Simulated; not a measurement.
## (BaTiO3)4/(SrZrO3)4 cubic perovskite (001) superlattice on SrZrO3 (BaTiO3 and SrZrO3 held in this type, which need not be the stable form; untilted, as the cell's symmetry holds it, where a distortion can lie lower)

A (001) superlattice of 4 unit cells of BaTiO3 and 4 of SrZrO3 (both in the cubic perovskite type), in-plane lattice that of SrZrO3; the cell holds Ba4O24Ti4Sr4Zr4 (BaTiO3 and SrZrO3 held in this type, which need not be the stable form; untilted, as the cell's symmetry holds it, where a distortion can lie lower). Offsets are the edge of SrZrO3 less that of BaTiO3.

Methods: PBE (plane waves to 420 eV, PAW); HSE06 (plane waves to 420 eV, PAW). Geometries and values that name no level are of the first. Scalar-relativistic, without spin–orbit coupling; the runs are not spin-polarised; PBE gaps are too small against experiment. Its k-point mesh 6×6×1, Fermi–Dirac width 0.01 eV. HSE06 ran on meshes of its own (5×5×5); its edges and gaps are taken over the mesh and over extra points off it, mostly where PBE has its edges.

- period: 32.37 Å
- in-plane lattice vector: 4.172 Å
- strain of bulk BaTiO3 held on this lattice, in plane and along the normal: +3.80 %, then -2.44 %
- PBE gap of the superlattice over the mesh and listed points off it: 1.64 eV
- valence offset, SrZrO3 less BaTiO3 (PBE): -0.20 eV
- valence offset, SrZrO3 less BaTiO3 (HSE06 edges on the PBE line-up): -0.20 eV
- conduction offset, SrZrO3 less BaTiO3 (HSE06 edges on the PBE line-up): +1.68 eV
- alignment (HSE06 edges on the PBE line-up): type I (straddling)

```xyz
40
Lattice="4.1721 0.0000 0.0000 0.0000 4.1721 0.0000 0.0000 0.0000 32.3673" Properties=species:S:1:pos:R:3 pbc="T T T"
Ba     0.0000     0.0000     0.0975
O      2.0860     2.0860     0.0974
Ti     2.0860     2.0860     2.0274
O      2.0860     0.0000     2.0265
O      0.0000     2.0860     2.0265
Ba     0.0000     0.0000     4.0102
O      2.0860     2.0860     4.0032
Ti     2.0860     2.0860     5.9607
O      2.0860     0.0000     5.9611
O      0.0000     2.0860     5.9611
Ba     0.0000     0.0000     7.9224
O      2.0860     2.0860     7.9228
Ti     2.0860     2.0860     9.8881
O      2.0860     0.0000     9.8874
O      0.0000     2.0860     9.8874
Ba     0.0000     0.0000    11.8355
O      2.0860     2.0860    11.8407
Ti     2.0860     2.0860    13.8271
O      2.0860     0.0000    13.8510
O      0.0000     2.0860    13.8510
Sr     0.0000     0.0000    15.6605
O      2.0860     2.0860    15.7068
Zr     2.0860     2.0860    17.8178
O      2.0860     0.0000    17.8152
O      0.0000     2.0860    17.8152
Sr     0.0000     0.0000    19.8729
O      2.0860     2.0860    19.8883
Zr     2.0860     2.0860    21.9778
O      2.0860     0.0000    21.9761
O      0.0000     2.0860    21.9761
Sr     0.0000     0.0000    24.0619
O      2.0860     2.0860    24.0616
Zr     2.0860     2.0860    26.1456
O      2.0860     0.0000    26.1453
O      0.0000     2.0860    26.1453
Sr     0.0000     0.0000    28.2454
O      2.0860     2.0860    28.2348
Zr     2.0860     2.0860    30.2997
O      2.0860     0.0000    30.2695
O      0.0000     2.0860    30.2695
```
